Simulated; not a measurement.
By PBEsol, the system below comes out a metal.

The ballistic (Sharvin) conductance counts the channels at the Fermi level: G/A = (e²/h) × channels of both spins per area.

Data:

```
Re
1.0
    2.76639     0.00000     0.00000
    0.00000     8.93885     0.00000
    1.38320     0.00000     2.39576
Re
4
Direct
  0.00000   0.00000   0.00000
  0.00000   0.50000   0.00000
  0.33333   0.75000   0.33333
  0.66667   0.25000   0.66667
```

This is rhenium in a hypothetical double-hcp stacking, not its hcp ground state. The cell is taken as given; by PBEsol it stands under a pressure of -6.8 GPa.

The current flows along the normal of the first two printed cell vectors, the (100) plane of the conventional cell. No spin-orbit coupling; the value is a mean over 0.1 eV about the Fermi level.

Task: State the ballistic conductance per area according to the program with PBEsol.

Result: 1.1 × 10¹⁵ S/m² for both spins.
